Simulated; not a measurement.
## Hf, response to strain

The parent structure is Hf in the hcp (Mg type) structure (space group P6_3/mmc, No. 194; a = 3.204 Å, c = 5.072 Å; relaxed with 0.1 eV smearing). Axes: x lies along a and z along c of the hexagonal cell.

Strains are applied to the cell and any free atomic positions relax; under biaxial strain the out-of-plane vector relaxes too.

Level of theory: PBE/PAW, no SOC, earlier PAW set.

Notes on the quantities. pressure: mean of the normal stresses, compression positive.

| change | shortest interatomic distance | pressure |
|---|---|---|
| base | 3.139 Å | 0.0 GPa |
| biaxial strain −4.54 %, plane normal [001], relaxed out of plane | [?] | 6.7 GPa |
| biaxial strain −3.36 %, plane normal [001], relaxed out of plane | 3.096 Å | 4.9 GPa |
| biaxial strain −0.48 %, plane normal [001], relaxed out of plane | 3.141 Å | [?] |
| isotropic strain −0.90 % | 3.111 Å | [?] |
| isotropic strain +2.29 % | 3.211 Å | -6.4 GPa |
| uniaxial strain ε_zz = +2.00 % | [?] | -2.1 GPa |

Question: What belongs in the blanks?

Answer: 
- biaxial strain −4.54 %, plane normal [001], relaxed out of plane, shortest interatomic distance: 3.058 Å
- biaxial strain −0.48 %, plane normal [001], relaxed out of plane, pressure: 0.7 GPa
- isotropic strain −0.90 %, pressure: 3.0 GPa
- uniaxial strain ε_zz = +2.00 %, shortest interatomic distance: 3.180 Å

Whether these cells are dynamically stable was not tested. The final runs are not spin-polarised.
